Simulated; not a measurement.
## PtGe: response to strain

The reference is PtGe (space group Pnma, No. 62; a = 5.819 Å, b = 3.757 Å, c = 6.175 Å). Axes: x, y, z lie along a, b, c of the conventional cell.

Strains are applied to the cell and any free atomic positions relax; under biaxial strain the out-of-plane vector relaxes too.

Levels (PAW): PBE (420 eV, no spin-orbit coupling); r2SCAN (500 eV, no SOC).

The base cell above is that of PBE; each level relaxes its own structures.

Notes on the quantities. pressure: mean of the normal stresses, compression positive.

```tsv
case	pressure, PBE	pressure, r2SCAN
biaxial strain +0.19 %, plane normal [001], relaxed out of plane	-0.3 GPa	-0.3 GPa
isotropic strain −0.96 %	4.5 GPa	5.0 GPa
isotropic strain +0.91 %	-3.6 GPa	-4.0 GPa
tensor shear ε_xy = −0.53 %	0.0 GPa	0.0 GPa
tensor shear ε_yz = −2.11 %	0.2 GPa	0.2 GPa
```

The two levels differ by at most about 0.5 GPa. They put the cases in the same order.

Without a gap, meshes like the base's 8×12×8 leave anisotropic stresses uncertain by several tenths of a GPa, and small strain energies with them. No phonon test of stability was made. All final runs are without spin polarisation.
